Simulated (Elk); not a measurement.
## One base run on MgB2 (P6/mmm, 3 atoms in the cell) and variants with one or two settings moved

```
MgB2
1.0
    3.02448     0.00000     0.00000
   -1.51224     2.61927     0.00000
    0.00000     0.00000     3.47686
Mg B
1 2
Direct
  0.00000   0.00000   0.00000
  0.66667   0.33333   0.50000
  0.33333   0.66667   0.50000
```

Base run A: PBEsol, all-electron FP-LAPW, Elk's shipped species files, APW+lo basis with extra local orbitals (Elk), self-consistent single point.

Its settings: xctype = 22; rgkmax = 7.5; stype = 1; swidth = 0.00367493 Ha; ngridk = 11 11 9; gmaxvr = 16 1/bohr; nxlo = 2; lorbcnd = true; rmtscf = 0.85; lmaxi = 3; maxscl = 100.

The starting cell comes from a database of computed structures (which also holds hypothetical and non-ambient phases and stackings), without a prior relaxation at this level. Its lattice was rescaled by a random factor within 2.5 % of one. Values depend on the basis (sphere radii, cutoffs, local orbitals), which need not be converged.

ΔE is the total energy (no entropy term) per atom less that of run A. A dash stands where there is no value to compare (another energy zero or no entropy term, no result, no spin, no clean gap, or a mesh too coarse for one). Absolute energies have different zeros for different potentials, functionals, Hubbard and dispersion terms and are not compared across them.

Run A gave: k-points 80; basis size 505; ending converged.

Runs:
- B: swidth: 0.00367493 Ha → 0.0183747 Ha
- C: ngridk: 11 11 9 → 2 2 2
- D: vkloff: default → 0.5 0.5 0.5
- E: rgkmax: 7.5 → 6.71
- F: xctype: 22 → default [LDA (PW92)]
- G: isgkmax: default → 1
- H: mixtype: default → 0; beta0: default → 0.05
- I: gmaxvr: 16 1/bohr → 8 1/bohr (as asked for; Elk raises it to its lower bound, twice the plane-wave cutoff of the orbitals, which is above 8 1/bohr here)

Q: What does run G change against A?

A: The total energy rises by 10.5 meV/atom.

Q: What does run E change against A?

A: The total energy goes up by 8.1 meV/atom.

Q: What does run D change against A?

A: The total energy rises by 1.8 meV/atom.

```csv
run,ΔE (meV/atom),k-points,basis size,ending
A,0.00,80,505,converged
B,0.67,80,505,converged
C,463.2,4,507,converged
D,1.85,180,507,converged
E,8.1,80,424,converged
F,–,80,505,converged
G,10.5,80,418,converged
H,–,80,505,not converged
I,-6.1,80,505,converged
```
